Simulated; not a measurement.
```yaml
crystal:
  lattice:
    - [4.40949, 0.00000, 0.00000]
    - [-2.20474, 3.81873, 0.00000]
    - [0.00000, 0.00000, 41.65736]
  atoms:
    - { symbol: In, position: [0.33333, 0.66667, 0.99841] }
    - { symbol: P, position: [0.33333, 0.66667, 0.06075] }
    - { symbol: In, position: [0.66667, 0.33333, 0.07942] }
    - { symbol: P, position: [0.66667, 0.33333, 0.14180] }
    - { symbol: In, position: [0.33333, 0.66667, 0.16041] }
    - { symbol: P, position: [0.33333, 0.66667, 0.22281] }
    - { symbol: In, position: [0.66667, 0.33333, 0.24140] }
    - { symbol: P, position: [0.66667, 0.33333, 0.30382] }
    - { symbol: In, position: [0.33333, 0.66667, 0.32239] }
    - { symbol: P, position: [0.33333, 0.66667, 0.38482] }
    - { symbol: In, position: [0.66667, 0.33333, 0.40338] }
    - { symbol: P, position: [0.66667, 0.33333, 0.46585] }
    - { symbol: In, position: [0.33333, 0.66667, 0.48431] }
    - { symbol: As, position: [0.33333, 0.66667, 0.54894] }
    - { symbol: In, position: [0.66667, 0.33333, 0.56995] }
    - { symbol: As, position: [0.66667, 0.33333, 0.63454] }
    - { symbol: In, position: [0.33333, 0.66667, 0.65563] }
    - { symbol: As, position: [0.33333, 0.66667, 0.72020] }
    - { symbol: In, position: [0.66667, 0.33333, 0.74132] }
    - { symbol: As, position: [0.66667, 0.33333, 0.80586] }
    - { symbol: In, position: [0.33333, 0.66667, 0.82702] }
    - { symbol: As, position: [0.33333, 0.66667, 0.89153] }
    - { symbol: In, position: [0.66667, 0.33333, 0.91270] }
    - { symbol: As, position: [0.66667, 0.33333, 0.97716] }
```

Computed with PBE (plane waves to 420 eV, PAW). No spin–orbit coupling; PBE gaps are too small against experiment. Its k-point mesh 9×9×1, Fermi–Dirac width 0.01 eV.

Task: This cell holds two materials in layers. Name them, and give its gap.

Result: A (0001) superlattice of 6 layers of InP and 6 of InAs (both in the wurtzite type), in-plane lattice that of InAs strained by +1 %; the cell holds In12P6As6 (InP and InAs held in this type, which need not be the stable form).
The strain of bulk InP held on this lattice, in plane and along the normal is +4.81 %, then -2.24 % and the strain of bulk InAs held on this lattice, in plane and along the normal is +1.00 %, then -0.49 %. The PBE gap of the superlattice over the mesh and listed points off it is under 0.05 eV.
